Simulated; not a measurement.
The parent structure is NaNbO$_{3}$ in the cubic perovskite structure (space group Pm-3m, No. 221; a model cell).

```xyz
5
Lattice="3.9483 0.0000 0.0000 0.0000 3.9483 0.0000 0.0000 0.0000 3.9483" Properties=species:S:1:pos:R:3 pbc="T T T"
Na     0.0000     0.0000     0.0000
Nb     1.9742     1.9742     1.9742
O      0.0000     1.9742     1.9742
O      1.9742     1.9742     0.0000
O      1.9742     0.0000     1.9742
```

All numbers come from r2SCAN/PAW, no spin-orbit coupling.

For the base:

| Item | Value |
|---|---|
| Band gap | 2.09 eV |
| Width of the top valence band | 1.09 eV |
| Smallest direct gap | 2.88 eV |

Perturbation: cell and atoms relaxed at a pressure of 30 GPa.

Task: Estimate the effect on the band gap, width of the top valence band and smallest direct gap.

Result: The band gap increases by 0.29 eV (2.09 eV → 2.38 eV); the width of the top valence band rises by 0.17 eV (1.09 eV → 1.26 eV); the smallest direct gap increases by 0.181 eV (2.88 eV → 3.07 eV).

Load acts through the strain it causes; cell and atoms are relaxed under it. Whether these cells are dynamically stable was not tested. Competing high-pressure phases were not computed. Many cubic perovskites are stable only at high temperature; tilts and polar distortions were not tested.
